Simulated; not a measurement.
Structures of equal composition on the (111) surface of fcc Pd: a pseudomorphic layer of Ru in the host's stacking; a pseudomorphic layer of Ru in the other hollow. The slabs share one bottom face, and each structure is named by its start. These are constructed structures in small cells; real faces may alloy, dewet or reconstruct in larger ones, and not all known structures of the face are among them. Slabs of six Pd planes (about 11 Å) with the Ru layer on top, Fermi-Dirac smearing of 0.1 eV. Bottom of the slabs: a bare face, its two planes held. Relaxed from the named starts with such symmetry as they have, on meshes of like density; energies extrapolated to zero smearing; no spin-orbit coupling, no U. Spin-polarised runs, if any, are marked in brackets, and their order is one that fits the cell; the others ran without spin.

All values below come from PBE (plane waves to 420 eV, PAW).

Problem. Order them by energy per 1x1 cell (lowest first) at the level PBE.

Solution. a pseudomorphic layer of Ru in the host's stacking (0.000 eV), a pseudomorphic layer of Ru in the other hollow (0.061 eV)
